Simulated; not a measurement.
A geometry from early in the relaxation of Co on the 1x1 (0001) surface of corundum (cut with top plane Al), one in a 1x1 cell, started at the site 'hollow Al-O-O-O over O at depth 2.3 Å #2'.

Host crystal: corundum, with a band gap (PBE, scalar-relativistic without spin-orbit coupling).

```yaml
crystal:
  lattice:
    - [4.80875, 0.00000, 0.00000]
    - [-2.40438, 4.16450, 0.00000]
    - [0.00000, 0.00000, 27.50000]
  atoms:
    - { symbol: Al, position: [0.66667, 0.33333, 0.37743] }
    - { symbol: O, position: [0.65631, 0.68187, 0.38078] }
    - { symbol: O, position: [0.31813, 0.97443, 0.38078] }
    - { symbol: O, position: [0.02557, 0.34369, 0.38078] }
    - { symbol: Al, position: [0.00000, 0.00000, 0.41229] }
    - { symbol: Al, position: [0.33333, 0.66667, 0.42276] }
    - { symbol: O, position: [0.31288, 0.31024, 0.45957] }
    - { symbol: O, position: [0.99736, 0.68712, 0.45957] }
    - { symbol: O, position: [0.68976, 0.00264, 0.45957] }
    - { symbol: Al, position: [0.66667, 0.33333, 0.49258] }
    - { symbol: Al, position: [0.00000, 0.00000, 0.50742] }
    - { symbol: O, position: [0.97691, 0.33070, 0.54043] }
    - { symbol: O, position: [0.66930, 0.64621, 0.54043] }
    - { symbol: O, position: [0.35379, 0.02309, 0.54043] }
    - { symbol: Al, position: [0.33333, 0.66667, 0.57724] }
    - { symbol: Al, position: [0.66667, 0.33333, 0.58771] }
    - { symbol: O, position: [0.64110, 0.98964, 0.61922] }
    - { symbol: O, position: [0.34854, 0.35890, 0.61922] }
    - { symbol: O, position: [0.01036, 0.65146, 0.61922] }
    - { symbol: Al, position: [0.00000, 0.00000, 0.62257] }
    - { symbol: Co, position: [0.33821, 0.02931, 0.69530] }
```

Set-up: 21 atoms, 6.7 Å thick at the start under the adsorbate (thin: gaps and levels are the slab's own); mesh 6x6x1; 0.01 eV smearing; dipole correction on; one frame; no symmetry held; spin-polarised, no spin-orbit, no U, no dispersion correction.

Q: Which of the free atoms feel forces over three tenths of the largest in PBE, and what are they? Held atoms (counted from 1): 1, 2, 3, 4, 5, 6, 7, 8, 9.

A: 

```
atom  Fx (eV/Å)     Fy     Fz
----  ---------  -----  -----
Al20      -0.10  -0.05   1.74
O19        0.40  -0.57  -0.66
O18        0.39   0.61  -0.61
O17       -0.71   0.01  -0.06
```
